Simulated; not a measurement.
# Energy of zinc-blende NaI (model structure) less that of rock-salt NaI, by level of theory

No measured value is used here.

```csv
level (code),value (meV/atom)
LDA,115
PBE,47
PBEsol,87
r²SCAN,84
HSE06,53
PBE0,57
```

Values are at the level's own equilibrium cell; PBE0 at the r²SCAN cell. The program's density-functional and Hartree–Fock values are scalar-relativistic unless marked +SOC, with PAW data made under PBE.

A model structure was made by putting elements into a prototype or built by hand; it is no filed structure, need not be a known phase, and can be a saddle point held by its symmetry.

The program is an electronic-structure code.
